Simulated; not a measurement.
Consider AlAs in the zinc blende structure (space group F-43m, No. 216; a = 5.674 Å). Axes: x, y, z lie along the cube axes.

It is then changed as follows: tensile biaxial strain of 3.56 % in the plane normal to [111], as in epitaxy on a mismatched substrate; the out-of-plane cell vector and the atoms relax.

Levels (PAW, earlier PAW set): PBEsol (420 eV, no spin-orbit coupling); r2SCAN (500 eV, no SOC).

The geometry is relaxed with PBEsol.

```
Quantity                              Value
--------------------------  ---------------
PBEsol band gap                     1.12 eV
PBEsol smallest direct gap          1.20 eV
PBEsol gap character        indirect, Γ → F
```

With r2SCAN at the same geometry, the band gap rises by 0.43 eV to 1.55 eV; the smallest direct gap increases by 0.66 eV (1.20 eV → 1.86 eV); the gap character stays indirect, Γ → F.

Single points use the geometry relaxed with PBEsol. Stability against distortions was not tested. Labels are those of the standard path for the cell's own space group.
